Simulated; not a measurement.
## MgO under a change: H interstitial (started 1.49 Å from the nearest host atom), symmetric start

The parent structure is a 24-atom supercell of MgO in the rock salt structure (space group Fm-3m, No. 225; a = 4.215 Å) at its relaxed geometry.

Perturbation: one H atom is added midway between two neighbouring O atoms, which is also midway between two Mg atoms (not the more open tetrahedral void), starting 1.49 Å from the nearest host atom, atoms relaxed at fixed cell.

Method: PBEsol (PAW; 420 eV plane waves; spin-orbit coupling left out), earlier PAW set. k-mesh 5×4×5 (Γ-centred); smearing 0.01 eV (Fermi–Dirac).

| quantity | base | changed | shift |
|---|---|---|---|
| pressure | 0.0 GPa | 5.6 GPa | +5.6 GPa |
| gap of the supercell | 4.62 eV | zero | – |
| total moment of the cell | – | 0.2 μB | – |
| final site of the added atom | – | 2 Mg at 1.69 Å and 2 O at 1.70 Å (each pair linear through H) | – |

Cost of the whole job for the changed cell (relaxation, final SCF and bands): around 10 core-minutes (rough).

The magnetic state is the one reached from the starting moments; pure MgO is non-magnetic. The cell is small, so the values are those of an ordered compound at a high defect concentration; dilute-limit values will differ. A case with no gap was solved on a k-mesh chosen for an insulator, which is coarse for it. The defect started on the symmetric site and kept its symmetry, so it may sit on a saddle. Seeded moments were not kept for H interstitial (started 1.49 Å from the nearest host atom). The defect cell is spin-polarised and ends with 0.2 μB, a fractional moment that hangs on the mesh and smearing.
